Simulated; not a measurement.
Reference: Si (Fd-3m), PBE, finite-displacement electron-phonon coupling, linearised Boltzmann equation (plane waves, PAW, scalar-relativistic); axes and stresses refer to this cell.

```
Si
1.0
    0.00000     2.73510     2.73510
    2.73510     0.00000     2.73510
    2.73510     2.73510     0.00000
Si
2
Direct
  0.00000   0.00000   0.00000
  0.25000   0.25000   0.25000
```

The electron mobility at 300 K along x comes out as 1340 cm²/(V·s).

Problem. Change: spin-orbit coupling switched on. What happens to electron mobility at 300 K along x?

Solution. electron mobility at 300 K along x moves little, to 1340 cm²/(V·s).

Dilute carriers scattered by harmonic phonons alone; halving the divisions of the fine mesh moves the mobilities between 150 and 600 K by up to 4.5 % without and 7.3 % with spin-orbit coupling, so shifts of a few per cent are not resolved. Spin-orbit coupling is left out unless a row names it.
